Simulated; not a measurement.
Output of an unnamed-code run (abridged):

```
WARN basis.ecutwfc = 420 eV, the default
Pseudopotentials: kind: paw
Pseudopotential: Sr, paw, valence charge 10
Pseudopotential: Te, paw, valence charge 16
Crystal: 2 atoms, lattice volume = 68.314 Å³
Basis set: ecut = 420 eV, 1357 PW (Γ), exchange–correlation on 60×60×60 points (8 copies of the dense FFT grid, shifted against one another)
Bands: 17, of which v1, the nominal top of the filled ones, is band 13 counted from 1 (12 counted from 0)
Symmetry: 1 space group operations
Space group: P1 (ITA 1), of the structure as read, at distance tolerance 4.1e-5 Å
k-points: 112 of 216 (time reversal used)
PAW frozen core: Sr, regenerated for the run's functional, and the local potential with it
PAW frozen core: Te, regenerated for the run's functional, and the local potential with it
Initial density: superposition of atomic densities (chi_scale 0.1, normalization cell, long waves kept (reshape's long-wave potential 0.00 eV rms))
Initial wavefunctions: pseudopotential atomic-orbital guess
Eigensolver: davidson
Functional: x = pbesol(κ = 0.804, μ = 0.12345679012345678), c = pbesol(β = 0.046)
SCF iter   1: F=—  HF=-10397.308842 eV  |F-HF|=—  |Δ(HF+E_count)|=         —  Δρ=3.15e-2  dr2=1.35e0  ethr=3.10e-3  ⟨swp⟩=7.4  Hψ=13676  notcnv=0
all-band conjugate gradients solve this SCF's bands
preconditioner: auto → Resta (q_TF=auto, 2.323 Å⁻¹)
SCF iter   2: F=—  HF=-10396.887024 eV  |F-HF|=—  |Δ(HF+E_count)|=   4.22e-1  Δρ=1.34e-2  dr2=1.88e-1  ethr=3.10e-3  ⟨swp⟩=4.0  Hψ=4957  notcnv=0
preconditioner: auto → Kerker (q_TF=auto, 2.323 Å⁻¹)
SCF iter   3: F=—  HF=-10396.850193 eV  |F-HF|=—  |Δ(HF+E_count)|=   3.68e-2  Δρ=4.93e-3  dr2=1.77e-2  ethr=7.22e-4  ⟨swp⟩=3.4  Hψ=3486  notcnv=0
SCF iter   4: F=—  HF=-10396.855542 eV  |F-HF|=—  |Δ(HF+E_count)|=   5.35e-3  Δρ=1.44e-3  dr2=2.71e-3  ethr=6.79e-5  ⟨swp⟩=2.0  Hψ=3138  notcnv=0
SCF iter   5: F=—  HF=-10396.855763 eV  |F-HF|=—  |Δ(HF+E_count)|=   2.20e-4  Δρ=2.93e-4  dr2=6.64e-5  ethr=1.04e-5  ⟨swp⟩=2.0  Hψ=2302  notcnv=0
SCF iter   6: F=—  HF=-10396.855811 eV  |F-HF|=—  |Δ(HF+E_count)|=   4.88e-5  Δρ=7.36e-5  dr2=4.72e-6  ethr=2.55e-7  ⟨swp⟩=2.0  Hψ=2813  notcnv=0
SCF iter   7: F=—  HF=-10396.855811 eV  |F-HF|=—  |Δ(HF+E_count)|=   4.09e-7  Δρ=2.37e-5  dr2=5.45e-7  ethr=1.81e-8  ⟨swp⟩=2.0  Hψ=3357  notcnv=0
SCF iter   8: F=-10396.855811 eV  HF=-10396.855811 eV  |F-HF|=1.65e-8  |Δ(HF+E_count)|=   2.80e-8  Δρ=5.17e-6  dr2=4.30e-8  ethr=3.85e-10  ⟨swp⟩=8.3  Hψ=10763  notcnv=0
SCF 1 converged in 8 iterations: F = -10396.855811 eV  dr2 = 4.30e-8
SCF converged after 8 iterations
Free energy (F): -10396.855811 eV
Harris-Foulkes:  -10396.855811 eV  (|F-HF|=1.65e-8)
Internal energy: -10396.855635 eV  (E = F + TS)
E sigma→0 (E₀):  -10396.855723 eV
Entropy (-TS):   -0.000176 eV (-0.088 meV/atom)
Fermi energy:    8.769084 eV
--- Per-component energies (eV) ---
  E_band       = -348.709421
  E_kinetic    = 405.297496
  E_local      = -2334.808771  (includes V_loc(G=0)·N_el)
  E_nonlocal   = 303.539946
  E_hartree    = 989.230939
  E_xc         = -295.191156
  E_vxc        = -257.276241  (∫ρ·V_xc dr)
  E_paw        = -7236.141842  (= ΣΔE_a)
  E_vpaw       = -443.922652  (= ΣTr[D̂ρ^β])
  E_aug_tail   = 0.000074  (compensation charges beyond the density's cutoff)
  E_ewald      = -2229.291480
  E_core_change = 0.509159  (= ΣΔE_core)
  E_smearing   = -0.000176  (= −TS)
  E_closure    = 0.000000  (closes the sum)
  Σ components = -10396.855811   (vs F -10396.855811, Δ=0.00e0)
--- Forces (eV/Å), atoms counted from 1 ---
  atom   1  Sr    -0.08828836     0.02030252    -0.08447670
  atom   2  Te     0.08837075    -0.02032065     0.08455536
  max |Σ_I F_I| component: 8.24e-5 eV/Å
--- Stress (GPa, compression-positive) ---
       -1.669329      -0.046269       0.196484
       -0.046269      -1.673708      -0.044177
        0.196484      -0.044177      -1.670005
  P = ⅓ Tr σ = -1.6710 GPa (-16.710 kbar)
  The stress holds the Pulay correction. Without it, at fixed plane waves, as pw.x and ABINIT print it: P = -1.6864 GPa
--- Band table (eV; the first three rows and the last of 112) ---
  k-point 0: bands = ["-27.3138", "-27.3136", "-27.3127", "-27.3105", "-27.3101", "-27.2745", "-9.2231", "-9.2206", "-9.2192", "-2.5012", "7.7984", "7.8345", "7.8514", "9.4803", "9.5390", "10.1428", "13.2372"]
  k-point 1: bands = ["-27.3140", "-27.3139", "-27.3128", "-27.3103", "-27.3096", "-27.2719", "-9.2747", "-9.2167", "-9.2142", "-2.3499", "6.4246", "7.7841", "7.7963", "9.6511", "10.1602", "11.4872", "13.2572"]
  k-point 2: bands = ["-27.3147", "-27.3141", "-27.3129", "-27.3102", "-27.3081", "-27.2668", "-9.3774", "-9.2066", "-9.2040", "-2.0147", "4.8983", "7.6823", "7.6966", "10.0607", "11.4382", "13.1508", "13.4529"]
  k-point 111: bands = ["-27.3163", "-27.3153", "-27.3148", "-27.3058", "-27.3056", "-27.2460", "-9.3469", "-9.3452", "-9.3442", "-1.1640", "5.3148", "5.3182", "5.3307", "11.8139", "11.8251", "11.8432", "14.8544"]
```

The structure:

```
CELL_PARAMETERS angstrom
      4.08792     0.00000     0.00000
      0.00000     4.08792     0.00000
      0.00000     0.00000     4.08792
ATOMIC_POSITIONS crystal
  Sr 0.01345 0.99705 0.01281
  Te 0.48656 0.50295 0.48719
```

Problem. Reconstruct the input of this run.

Solution. Other spellings and defaults could give the same log, and not every line can be read from it. The input that was run (DFT, PBEsol, plane waves, PAW files made with PBE):

Unnamed-code input:
```yaml
# SrTe
crystal:
  lattice:
    - [4.087920, 0.000000, 0.000000]
    - [0.000000, 4.087920, 0.000000]
    - [0.000000, 0.000000, 4.087920]
  atoms:
    - { symbol: Sr, position: [0.013445, -0.002950, 0.012807] }
    - { symbol: Te, position: [0.486555, 0.502950, 0.487193] }
kpoints:
  mp_grid:
    grid: [6, 6, 6]
hamiltonian:
  xc: pbesol
  pseudopotentials:
    paw: { folder: ./paw }
    kind: paw
scf:
  occupations:
    method: fermi_dirac
    width: 0.0037 Ry
output:
  forces: true
  eigenvalues: true
  stress: true
```

The starting cell comes from a database of computed structures (which also holds hypothetical and non-ambient phases and stackings), without a prior relaxation at this level. Its atoms were displaced at random from the sites of space group no. 221. Spin-orbit coupling is off. The unnamed code's pressure includes its estimate of the finite-basis (Pulay) stress.

The unnamed code is a quantum-chemistry and plane-wave program.
